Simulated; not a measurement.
Consider a (110) superlattice of 7 layers of BeTe and 7 of HgS (both in the zinc blende type), in-plane lattice that of Ge; the cell holds Be7Te7Hg7S7 (HgS held in this type, which need not be the stable form); the substrate's cell, relaxed on its own mesh, departs from cubic by 0.3 %.

The numbers are results of PBE (plane waves to 420 eV, PAW), not measurements. Scalar-relativistic, without spin–orbit coupling; with elements this heavy it can move edges by tenths of an eV. Its k-point mesh 8×6×1, Fermi–Dirac width 0.01 eV.

Task: Predict its period and gap.

Result: 
```
Quantity                                                                                          Result
-----------------------------------------------------------------------  -------------------------------
period                                                                                           29.13 Å
in-plane lattice vector                                                                          4.078 Å
strain of bulk BeTe held on this lattice, in plane and along the normal  +1.82 and +1.53 %, then -0.66 %
strain of bulk HgS held on this lattice, in plane and along the normal   -3.76 and -4.02 %, then +3.86 %
PBE gap of the superlattice over the mesh and listed points off it                               0.30 eV
```
